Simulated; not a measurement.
Functionals compared on the (111) (indexed on the two-atom tetragonal cell) surface of TiAl in its 1x1 cell (cut with top plane Ti, bottom plane Ti), outermost plane spacing 0.90 Å in the ideal cut (one of several cuts of this face), with 1 Ti a cell over the bulk's ratio, in the program (plane waves, PAW). The structure was relaxed with PBE; the other rows are single points on it. Cutoff 420 eV (500 eV for r2SCAN).

Set-up: 13 atoms, Al6Ti7, 10.8 Å thick at the start; mesh 10x8x1; 0.1 eV smearing; dipole correction on; all atoms relaxed; held to the part of the start's symmetry that mesh and held atoms allow; no spin, no spin-orbit, no U. These notes are the PBE run's.

```json
[
 {"functional": "PBE", "work function of the top face (eV)": "3.08", "rough cost of the single point": "–"},
 {"functional": "LDA", "work function of the top face (eV)": "[?]", "rough cost of the single point": "very roughly 120 core-seconds"},
 {"functional": "PBEsol", "work function of the top face (eV)": "3.13", "rough cost of the single point": "very roughly 110 core-seconds"},
 {"functional": "RPBE", "work function of the top face (eV)": "2.95", "rough cost of the single point": "roughly 120 core-seconds"},
 {"functional": "r2SCAN", "work function of the top face (eV)": "3.03", "rough cost of the single point": "very roughly 4 core-minutes"}
]
```

Problem. Complete the blanks.

Solution. 
- LDA, work function of the top face (eV): 3.32

The program is a quantum-chemistry and plane-wave code.
